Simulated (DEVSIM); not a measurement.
Device: Ti/ZrO2/p-Si capacitor, at 300 K.

| layer (left to right) | material | thickness (nm) | Na (cm⁻³) |
|---|---|---|---|
| 1 | ZrO2 | 26.0 | - |
| 2 | Si | 1900 | 9.4e16 |

Metal gate on the left, work function 4.33 eV. Fixed charge at the semiconductor interface 0 cm⁻² (in units of +e); no interface traps.

This is a model device: material constants are rounded textbook-type values typed into the input, and sizes, dopings and lifetimes were drawn at random. Values at 300 K; Nc and Nv go as T^1.5, mobilities as T to minus their exponent, the gap by Varshni's rule with the affinity fixed.

| parameter | ZrO2 | Si |
|---|---|---|
| gap (eV) | 5.7 | 1.124 |
| affinity (eV) | 2.6 | 4.05 |
| permittivity | 25 | 11.7 |
| Nc (cm⁻³) | - | 2.86e19 |
| Nv (cm⁻³) | - | 3.1e19 |
| Varshni α (eV/K) | - | 0.000473 |
| Varshni β (K) | - | 636 |

DEVSIM, 1D Poisson equation in equilibrium, Boltzmann statistics, complete ionisation; no quantum confinement or tunnelling. Metal contacts follow the ideal Schottky-Mott rule: no Fermi-level pinning, no interface dipoles.

Base results: flat-band voltage (V) -0.69; threshold voltage (band bending 2φF) (V) 0.32; minimum of the low-frequency capacitance (μF/cm²) 0.0956.

### Question
What follows from this one change: gate work function 4.33 → 4.03 eV?

### Answer
flat-band voltage -0.69 → -0.99 V; threshold voltage (band bending 2φF) 0.32 → 0.02 V; minimum of the low-frequency capacitance little changed (0.0956 μF/cm²).

### Question
What follows from this one change: temperature 300 → 400 K?

### Answer
flat-band voltage -0.69 → -0.60 V; threshold voltage (band bending 2φF) 0.32 → 0.24 V; minimum of the low-frequency capacitance 0.0956 → 0.110 μF/cm².

### Question
What follows from this one change: fixed charge 0 → -1.065e+12 cm^-2?

### Answer
flat-band voltage -0.69 → -0.49 V; threshold voltage (band bending 2φF) 0.32 → 0.52 V; minimum of the low-frequency capacitance little changed (0.0956 μF/cm²).
